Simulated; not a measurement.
What Cu → Al does to ZnCu2SnS4

Take ZnCu$_{2}$SnS$_{4}$ (space group I-4, No. 82; a = 5.414 Å, c = 10.823 Å) as the base.

The change: Al takes the place of Cu on all its sites, then cell and atoms are relaxed.

Level of theory: r2SCAN (PAW; 500 eV plane waves; spin-orbit coupling left out), earlier PAW set. Γ-centred 10×10×10 mesh, Fermi–Dirac width 0.05 eV, for the changed cell.

```tsv
quantity	base	changed	shift
density	4.60 g/cm³	3.44 g/cm³	-1.16 g/cm³
lattice parameter a	5.414 Å	6.750 Å	+1.3351 Å
c/a ratio	1.999	1.150	-0.849
shortest interatomic distance	2.299 Å	2.259 Å	-0.0408 Å
band gap	0.47 eV	zero	–
```

No phonon test of stability was made. As relaxed here, Al2ZnSnS4 is a hypothetical phase, not in the database extracts checked. All final runs are without spin polarisation. Al2ZnSnS4 changed shape or symmetry markedly on relaxing and may have left the parent's structure type. Gaps under 0.05 eV, about the width of the smearing, are given as zero. A zero or small gap of Al2ZnSnS4 can be the functional's error rather than a property of the material.
